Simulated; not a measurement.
The parent structure is LiNbO$_{3}$ (space group R3c, No. 161; a = 5.190 Å, c = 14.015 Å (hexagonal axes)).

Level of theory: PBE (plane waves to 420 eV, PAW, no SOC).

For the base:

The pressure comes out as 0.01 GPa.

The change: an isotropic linear strain of −3.00 %; the atoms relax in the strained cell.

Task: What happens to the energy relative to the base?

Result: The energy increases by 33 meV/atom.

Task: Predict the new pressure.

Result: The pressure (mean of the normal stresses, compression positive) goes up by 11.93 GPa to 11.94 GPa.

Task: What happens to the largest internal atomic displacement?

Result: The largest internal atomic displacement amounts to 0.082 Å.

Whether these cells are dynamically stable was not tested.

The program is an electronic-structure code.
